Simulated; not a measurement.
Start of a relaxation of fcc Cu (1 1 1) on diamond (1 1 1) (film strained to the substrate, faces as cut), prepared with a machine-learned potential:

```yaml
crystal:
  lattice:
    - [2.52547, 0.00000, -0.01950]
    - [1.26273, 2.18712, -0.00654]
    - [0.52722, -0.14206, 25.14721]
  atoms:
    - { symbol: C, position: [0.20665, 0.48122, 0.02784] }
    - { symbol: C, position: [0.20041, 0.49702, 0.08547] }
    - { symbol: C, position: [0.53056, 0.83261, 0.10767] }
    - { symbol: C, position: [0.52102, 0.83935, 0.16851] }
    - { symbol: C, position: [0.85101, 0.17451, 0.18912] }
    - { symbol: C, position: [0.84073, 0.18092, 0.25056] }
    - { symbol: C, position: [0.17084, 0.51553, 0.27104] }
    - { symbol: C, position: [0.16004, 0.51883, 0.33249] }
    - { symbol: C, position: [0.49013, 0.85284, 0.35295] }
    - { symbol: C, position: [0.47947, 0.85230, 0.41438] }
    - { symbol: C, position: [0.80935, 0.18585, 0.43495] }
    - { symbol: C, position: [0.79997, 0.18294, 0.49575] }
    - { symbol: C, position: [0.13022, 0.51529, 0.51794] }
    - { symbol: C, position: [0.12899, 0.49831, 0.57550] }
    - { symbol: Cu, position: [0.45748, 0.82766, 0.63020] }
    - { symbol: Cu, position: [0.85447, 0.08818, 0.71750] }
    - { symbol: Cu, position: [0.20596, 0.41329, 0.80165] }
    - { symbol: Cu, position: [0.53899, 0.75402, 0.88582] }
    - { symbol: Cu, position: [0.87954, 0.14201, 0.97318] }
```

All values below come from PBE (plane waves to 420 eV, PAW). Scalar-relativistic, without spin–orbit coupling; the runs are not spin-polarised. Its k-point mesh 14×14×1, Fermi–Dirac width 0.05 eV.

Held fixed: cell quantities a, b, gamma; free forces relaxed under 0.04 eV/Å.

### Question
What does it relax into, and how much energy is released?

### Answer
The energy falls by 0.117 eV, and the end has space group P1.

```yaml
crystal:
  lattice:
    - [2.52530, 0.00004, -0.03506]
    - [1.26270, 2.18713, -0.01001]
    - [0.37118, -0.09233, 25.00569]
  atoms:
    - { symbol: C, position: [0.17442, 0.49167, 0.02519] }
    - { symbol: C, position: [0.17380, 0.49187, 0.08439] }
    - { symbol: C, position: [0.50690, 0.82528, 0.10587] }
    - { symbol: C, position: [0.50615, 0.82548, 0.16769] }
    - { symbol: C, position: [0.83924, 0.15889, 0.18832] }
    - { symbol: C, position: [0.83849, 0.15912, 0.25017] }
    - { symbol: C, position: [0.17159, 0.49252, 0.27079] }
    - { symbol: C, position: [0.17082, 0.49271, 0.33264] }
    - { symbol: C, position: [0.50392, 0.82610, 0.35325] }
    - { symbol: C, position: [0.50320, 0.82625, 0.41510] }
    - { symbol: C, position: [0.83631, 0.15963, 0.43574] }
    - { symbol: C, position: [0.83560, 0.15981, 0.49755] }
    - { symbol: C, position: [0.16872, 0.49318, 0.51903] }
    - { symbol: C, position: [0.16813, 0.49331, 0.57823] }
    - { symbol: Cu, position: [0.50115, 0.82657, 0.63035] }
    - { symbol: Cu, position: [0.83654, 0.15800, 0.71743] }
    - { symbol: Cu, position: [0.17205, 0.49050, 0.80171] }
    - { symbol: Cu, position: [0.50728, 0.82370, 0.88599] }
    - { symbol: Cu, position: [0.84151, 0.15810, 0.97308] }
```
